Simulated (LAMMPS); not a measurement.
Quenches with several potentials: a melt of Cu (fcc), cooled from 2040 K to 300 K at 1e+14 K/s, at zero pressure.

The levels:
- EAM-type AlCu.adp: classical MD, pair style adp, file AlCu.adp (LAMMPS); Apostol and Mishin, Phys Rev B 83, 054116 (2011)
- EAM-type AlCu.eam.alloy: classical MD, pair style eam/alloy, file AlCu.eam.alloy (LAMMPS); Cai and Ye, Phys Rev B, 54, 8398-8410 (1996)
- EAM-type CuNi.eam.alloy: classical MD, pair style eam/alloy, file CuNi.eam.alloy (LAMMPS); Onat and Durukanoglu, J Phys Cond Matt, 26, 035404 (2014)
- EAM-type CuZr_mm.eam.fs: classical MD, pair style eam/fs, file CuZr_mm.eam.fs (LAMMPS)
- EAM-type Cu_zhou.eam.alloy: classical MD, pair style eam/alloy, file Cu_zhou.eam.alloy (LAMMPS); Zhou et al, Acta Mater, 49, 4005 (2001)
- EAM-type smf7: classical MD, pair style eam, the elements' _smf7.eam files (smf7) (LAMMPS); Foiles, Phys Rev B 32, 7685 (1985)
- EAM-type universal-3 set of Foiles, Baskes and Daw: classical MD, pair style eam, the elements' _u3.eam files (universal-3 set of Foiles, Baskes and Daw) (LAMMPS); Foiles et al, Phys Rev B, 33, 7983 (1986)
- MEAM AlSiMgCuFe.meam: classical MD, pair style meam, file AlSiMgCuFe.meam (LAMMPS); Jelinek, Groh, Horstemeyer, Houze, Kim, Wagner, Moitra and Baskes, Phys Rev B, 85, 245102 (2012)
- MEAM library.meam-Cu: classical MD, pair style meam, file library.meam (library.meam-Cu) (LAMMPS); Baskes, Phys Rev B, 46, 2727-2742 (1992)
- SNAP Cu_Zuo_JPCA2020.quadratic.snap: MD with a machine-learned potential, pair style snap, file Cu_Zuo_JPCA2020.quadratic.snap (LAMMPS); Y. Zuo, C. Chen, X, Li, Z. Deng, Y. Chen, J. Behler, G. Csányi, A. V. Shapeev, A. P. Thompson, M. A. Wood, S. P. Ong, "Performance and Cost Assessment of Machine Learning Interatomic Potentials" J. Phys. Chem. A 124, 4, 731-745 (2020)
- SNAP Cu_Zuo_JPCA2020.snap: MD with a machine-learned potential, pair style snap, file Cu_Zuo_JPCA2020.snap (LAMMPS); Y. Zuo, C. Chen, X, Li, Z. Deng, Y. Chen, J. Behler, G. Csányi, A. V. Shapeev, A. P. Thompson, M. A. Wood, S. P. Ong, "Performance and Cost Assessment of Machine Learning Interatomic Potentials" J. Phys. Chem. A 124, 4, 731-745 (2020)
- bond-order AlCu.bop.table: classical MD, pair style bop, file AlCu.bop.table (LAMMPS); Zhou, Ward, and Foster, Phys. Chem. Chem. Phys., under consideration

| potential | state | density | coordination number | most common Cu-Cu-Cu angle | energy above the crystal | rough cost (ms per atom and simulated ps) |
|---|---|---|---|---|---|---|
| bond-order AlCu.bop.table | crystallised | 8.85 g/cm³ (one sample) | 12.0 (counted to 3.14 Å) | at the 3° bin centred on 58.5°, after smoothing over three bins (mean of all 97°) | 0.040 eV/atom | 10 to 30 |
| EAM-type AlCu.adp | partly crystallised | 8.58 g/cm³ (one sample) | 12.6 (counted to 3.26 Å) | at the 3° bin centred on 58.5°, after smoothing over three bins (mean of all 96°) | 0.082 eV/atom | 3 to 10 |
| EAM-type AlCu.eam.alloy | partly crystallised | 8.55 g/cm³ (one sample) | 12.8 (counted to 3.30 Å) | at the 3° bin centred on 58.5°, after smoothing over three bins (mean of all 96°) | - | 0.3 to 1 |
| EAM-type CuNi.eam.alloy | partly crystallised | 8.52 g/cm³ (one sample) | 12.9 (counted to 3.34 Å) | at the 3° bin centred on 58.5°, after smoothing over three bins (mean of all 96°) | 0.075 eV/atom | 1 to 3 |
| EAM-type CuZr_mm.eam.fs | glass | 8.47 g/cm³ (one sample) | 13.1 (counted to 3.38 Å) | at the 3° bin centred on 58.5°, after smoothing over three bins (mean of all 96°) | 0.092 eV/atom | 3 to 10 |
| EAM-type Cu_zhou.eam.alloy | glass | 8.73 g/cm³ (one sample) | 13.1 (counted to 3.34 Å) | at the 3° bin centred on 58.5°, after smoothing over three bins (mean of all 96°) | 0.081 eV/atom | 3 to 10 |
| EAM-type smf7 | glass | 8.57 g/cm³ (one sample) | 12.8 (counted to 3.30 Å) | at the 3° bin centred on 58.5°, after smoothing over three bins (mean of all 96°) | - | 0.3 to 1 |
| EAM-type universal-3 set of Foiles, Baskes and Daw | glass | 8.60 g/cm³ (one sample) | 12.8 (counted to 3.30 Å) | at the 3° bin centred on 58.5°, after smoothing over three bins (mean of all 96°) | 0.075 eV/atom | 1 to 3 |
| MEAM AlSiMgCuFe.meam | glass | 8.53 g/cm³ (one sample) | 11.2 (counted to 3.10 Å) | at the 3° bin centred on 58.5°, after smoothing over three bins (mean of all 97°) | 0.093 eV/atom | 10 to 30 |
| MEAM library.meam-Cu | glass | 8.59 g/cm³ (one sample) | 10.1 (counted to 2.90 Å) | at the 3° bin centred on 58.5°, after smoothing over three bins (mean of all 98°) | 0.115 eV/atom | 3 to 10 |
| SNAP Cu_Zuo_JPCA2020.quadratic.snap | partly crystallised | 8.39 g/cm³ (one sample) | 12.9 (counted to 3.34 Å) | at the 3° bin centred on 58.5°, after smoothing over three bins (mean of all 96°) | 0.069 eV/atom | 30 to 100 |
| SNAP Cu_Zuo_JPCA2020.snap | crystallised | 8.56 g/cm³ (one sample) | 12.9 (counted to 3.30 Å) | at the 3° bin centred on 58.5°, after smoothing over three bins (mean of all 97°) | 0.057 eV/atom | 30 to 100 |

Costs are rough: whole-run CPU time with set-up and analysis, from shared machines, in bands a factor of about three wide.

Caution (rows bond-order AlCu.bop.table; EAM-type AlCu.adp; EAM-type AlCu.eam.alloy; EAM-type CuNi.eam.alloy; SNAP Cu_Zuo_JPCA2020.quadratic.snap; SNAP Cu_Zuo_JPCA2020.snap): the cell keeps the atom count and shape of the starting crystal, which eases freezing.

Cell sizes differ: 108 atoms for bond-order AlCu.bop.table and both SNAP rows, 500 for MEAM AlSiMgCuFe.meam, 864 for AlCu.adp, CuZr_mm.eam.fs, Cu_zhou.eam.alloy and MEAM library.meam-Cu, and 2048 for the other four. Small periodic cells crystallise more easily, so the states, and the densities and energies that go with them, don't compare the potentials alone.

Caution: the potential MEAM library.meam-Cu is a first-neighbour MEAM set with a 4 Å cutoff, used here without a parameter file and away from the static properties it was fitted to.
